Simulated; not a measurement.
**KNbO3, pressure series**

The reference is KNbO$_{3}$ in the cubic perovskite structure (space group Pm-3m, No. 221; a = 4.027 Å).

Cell and atoms are relaxed at each pressure.

The values are results of PBE (PAW, no spin-orbit coupling), earlier PAW set, not measurements.

Notes on the quantities. enthalpy: H = E + PV relative to the base's energy.

```csv
change,band gap,volume per atom,enthalpy
base,1.53 eV,13.06 Å³,–
pressure −2 GPa,1.51 eV,13.21 Å³,-0.16 eV/atom
pressure −1 GPa,1.52 eV,13.13 Å³,-0.08 eV/atom
pressure 7 GPa,1.61 eV,(withheld),+0.56 eV/atom
pressure 15 GPa,1.68 eV,(withheld),+1.18 eV/atom
pressure 30 GPa,(withheld),11.49 Å³,+2.28 eV/atom
pressure 50 GPa,1.90 eV,10.82 Å³,+3.67 eV/atom
pressure 75 GPa,1.99 eV,10.20 Å³,+5.31 eV/atom
pressure 100 GPa,2.07 eV,9.71 Å³,+6.86 eV/atom
```

Q: Complete the table.

A: 
- pressure 7 GPa, volume per atom: 12.59 Å³
- pressure 15 GPa, volume per atom: 12.14 Å³
- pressure 30 GPa, band gap: 1.79 eV

Load acts through the strain it causes; cell and atoms are relaxed under it. Stability against distortions was not tested. Competing high-pressure phases were not computed. Many cubic perovskites are stable only at high temperature; tilts and polar distortions were not tested. This is not the structure that KNbO3 has at room temperature and ambient pressure.
